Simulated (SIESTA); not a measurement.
# Short convergence ladders for Ru (P-3m1, 2 atoms in the cell)

```
Ru
1.0
    1.35093    -2.33989     0.00000
    1.35093     2.33989     0.00000
    0.00000     0.00000     4.26716
Ru
2
Cartesian
  1.35093   0.77996   1.11679
  1.35093  -0.77996   3.20037
```

Base method: GGA PBE, numerical atomic orbitals DZP, PseudoDojo PBE standard norm-conserving potentials (rewritten from UPF to PSML) (SIESTA).

Base settings: XC.functional = GGA; XC.authors = PBE; potentials = PseudoDojo PBE standard; PAO.BasisSize = DZP; PAO.EnergyShift = 0.005 Ry; MeshCutoff = 300 Ry; kgrid.MonkhorstPack = 6 6 4; OccupationFunction = FD; ElectronicTemperature = 1160.45 K; MaxSCFIterations = 150.

Core times come from one kind of shared machine, to one figure; runs under 30 s give none.

**The k-point mesh**

Only quantities that move along the ladder and can be compared are tabulated.

| kgrid.MonkhorstPack | free energy less the last step's (meV/atom) | pressure (GPa) | largest difference of a force vector from the last step's (eV/Å) | core time / last (rough) |
|---|---|---|---|---|
| 2 2 2 | 1013.09 | 24.30 | 0.234 | – |
| 4 4 2 | -183.49 | 7.02 | 0.067 | 0.3 |
| 6 6 4 | 31.22 | 11.56 | 0.152 | 0.4 |
| 7 7 4 | 19.38 | 11.22 | 0.135 | – |
| 9 9 5 | -9.31 | 10.44 | 0.005 | 0.3 |
| 11 11 6 | 5.27 | 10.75 | 0.002 | 0.5 |
| 13 13 8 | 2.16 | 10.68 | 0.037 | 0.6 |
| 15 15 8 | 0.00 | 10.64 | 0.000 | 1 |

Coarsest kgrid.MonkhorstPack that holds the pressure within 1 GPa of the last step, with all finer ones: 6 6 4; the step before is off by 3.6 GPa. The core times of this ladder don't rise steadily with the mesh: noise from the shared machine is as large as the differences between the coarser steps, so they don't show what a coarser mesh saves.

Coarsest kgrid.MonkhorstPack that holds the free energy within 2 meV/atom: not settled: the last two steps still differ by 2.2 meV/atom, over half the tolerance, so the ladder does not show it.

Coarsest kgrid.MonkhorstPack that holds the forces within 0.02 eV/Å: not settled: the last two steps still differ by 0.037 eV/Å, over half the tolerance, so the ladder does not show it.

**The k-point mesh at a smearing width of 0.05 eV**

In this ladder: ElectronicTemperature = 580.23 K.

The second cell is the first with its lattice scaled by 0.98.

Only quantities that move along the ladder and can be compared are tabulated.

```tsv
kgrid.MonkhorstPack	free energy less the last step's (meV/atom)	energy of the compressed cell less the first (meV/atom)	pressure (GPa)	largest difference of a force vector from the last step's (eV/Å)	core time / last (rough)
5 5 3	-16.84	103.22	9.73	0.081	–
7 7 4	23.65	110.88	11.01	0.146	–
10 10 6	8.35	108.87	10.64	0.063	0.1
13 13 7	2.79	108.07	10.50	0.038	0.2
18 18 10	-0.39	108.09	10.50	0.026	0.3
27 27 15	0.00	108.20	10.51	0.000	1
```

Coarsest kgrid.MonkhorstPack that holds the free energy within 2 meV/atom of the last step, with all finer ones: 18 18 10, at about 0.3 of the last step's time; the step before is off by 2.8 meV/atom.

Coarsest kgrid.MonkhorstPack that holds the forces within 0.02 eV/Å: not settled: the last two steps still differ by 0.026 eV/Å, over half the tolerance, so the ladder does not show it.

Coarsest kgrid.MonkhorstPack that holds the energy of the compressed cell less the first within 2 meV/atom of the last step, with all finer ones: 10 10 6, at about 0.1 of the last step's time; the step before is off by 2.7 meV/atom.

The energy difference between the two cells stays within 1 meV/atom of the last step's from 10 10 6 on, the total only from 18 18 10 on: much of the error is common to both cells and cancels.

**The width of Gaussian smearing**

In this ladder: kgrid.MonkhorstPack = 10 10 7; OccupationFunction = MP; OccupationMPOrder = 0.

Narrow widths need finer meshes than wide ones, so the last steps can hold mesh noise.

Only quantities that move along the ladder and can be compared are tabulated; pressure and forces are left out, as mesh noise rules them at narrow widths.

| ElectronicTemperature | free energy less the last step's (meV/atom) |
|---|---|
| 11604.5 K | -234.85 |
| 5802.26 K | -58.76 |
| 3481.36 K | -21.43 |
| 1160.45 K | 0.00 |

Widest ElectronicTemperature that holds the free energy within 5 meV/atom: not settled: the last two steps still differ by 21 meV/atom, over half the tolerance, so the ladder does not show it.

On the base run: the starting cell has typed, rounded lattice constants, without a prior relaxation at this level. Its lattice was rescaled by up to half a per cent. One atom was moved a little off its site on purpose. Spin polarisation is off. Values carry the incompleteness of an atom-centred basis. In the base run, with a pressure of about 12 GPa the cell is away from its equilibrium volume at this level. Without a gap this mesh is coarse (it stands for a supercell whose shortest vector is 16 Å).

Left out of this page: 2 runs of the series outside the window shown, repeating another row's setting, or not comparable.
